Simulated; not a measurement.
**Effective masses and thermopower of CuCl under load (space group F-43m)**

Data:

```
CELL_PARAMETERS angstrom
      0.00000     2.50834     2.50834
      2.50834     0.00000     2.50834
      2.50834     2.50834     0.00000
ATOMIC_POSITIONS crystal
  Cu 0.00000 0.00000 0.00000
  Cl 0.25000 0.25000 0.25000
```

The numbers are results of PBEsol, rigid bands (plane waves, PAW, scalar-relativistic), not measurements. Condition of this run: hydrostatic pressure 15 GPa (the target of the relaxation). Geometry: cell and atoms relaxed with PBEsol, then loaded as said. The zincblende structure was kept under load; real CuCl transforms to denser phases at lower pressure, so this cell is hypothetical.

```json
{
 "band_gap": "0.94 eV",
 "electron conductivity mass (300 K, dilute)": "0.25 mₑ",
 "effective density of states N_c (300 K)": "3.1e18 cm⁻³",
 "density_of_states_mass_electrons": "0.25 mₑ",
 "Seebeck coefficient, n-type 1e19 cm⁻³, 300 K": "-134 μV/K",
 "best n-type power factor at 300 K for τ = 10 fs (best axis; densities from 1e16 to 1e21 cm⁻³ tried, whether or not they can be reached)": "1.93 μW/(cm·K²) at 1e19 cm⁻³"
}
```

Rigid bands; masses and Seebeck coefficients take one relaxation time τ for all states and one kind of carrier; polarons and phonon drag are left out. Spin-orbit coupling is left out.
